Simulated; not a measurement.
The parent structure is Sr in the hcp (Mg type) structure (space group P6_3/mmc, No. 194; a = 4.195 Å, c = 6.877 Å; relaxed with 0.1 eV smearing). Axes: x lies along a and z along c of the hexagonal cell.

Level of theory: PBEsol (plane waves to 420 eV, PAW, without spin-orbit coupling).

Strains are applied to the cell and any free atomic positions relax.

One change was made to it. Results:

The energy stays essentially unchanged; the shortest interatomic distance drops by 0.005 Å to 4.190 Å; the pressure (mean of the normal stresses, compression positive) remains 0.0 GPa.

Question: Which change produced these results?
(A) isotropic strain −4.35 %
(B) isotropic strain +1.72 %
(C) tensor shear ε_xy = −0.14 %

Answer: C, tensor shear ε_xy = −0.14 %. For comparison, the energy relative to the base in the other runs: isotropic strain +1.72 % gives +5.1 meV/atom; isotropic strain −4.35 % gives +37 meV/atom.

Stability against distortions was not tested. This is not the structure that Sr has at room temperature and ambient pressure.

The program is a first-principles code.
